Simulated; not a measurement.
Adsorption energy and surface dipole of Cl on the (100) surface of germanium (p(2x2) alternately buckled dimers; a constructed slab, bottom: dihydride, held), one in a cell of 66 Å², started at the site 'over Ge at depth 1.6 Å', worked from the runs' numbers; total energies count from the potentials' own zero.

These are PBE (plane waves to 420 eV, PAW) values and carry that method's errors.

Slab: 41 atoms, 11.3 Å thick at the start with caps and adatoms under the adsorbate (thin: gaps and levels are the slab's own); k 3x3x1, smearing 0.01 eV, dipole-corrected; 24 atoms held, the rest relaxed; no symmetry held; spin-polarised, ending with about 0.3 μB a cell, a value that depends on the mesh; orders that need a larger cell were not tried, no spin-orbit, no U, no dispersion correction. The slab shows no gap over 0.04 eV on its mesh. At the end it is bonded to Ge. In PBE this state lies 0.09 eV over the lowest of the starts that converged ('top Ge #2').

```
quantity                                                             value
----------------------------------------------------------  --------------
slab with the adsorbate                                     -138641.500 eV
clean slab, same cell and mesh                              -137560.350 eV
reference, ½ Cl2(g)                                           -1079.444 eV
area of the cell                                                  66.36 Å²
change of the step from the bottom to the top vacuum level        0.660 eV
```

Question: What is the adsorption energy against this reference?

Answer: E(slab + adsorbate) − E(slab) − E(reference) = -1.71 eV, so in this state the adsorbate is more stable than in the reference, at a coverage of 1.51 a nm².

Question: What dipole does adsorption add to the slab along the outward normal (Helmholtz relation, ε₀ = 0.005526 e/(V·Å))?

Answer: p = −ε₀·A·ΔV = -0.242 e·Å = -1.16 D; its negative end points to the vacuum, which raises the vacuum level.
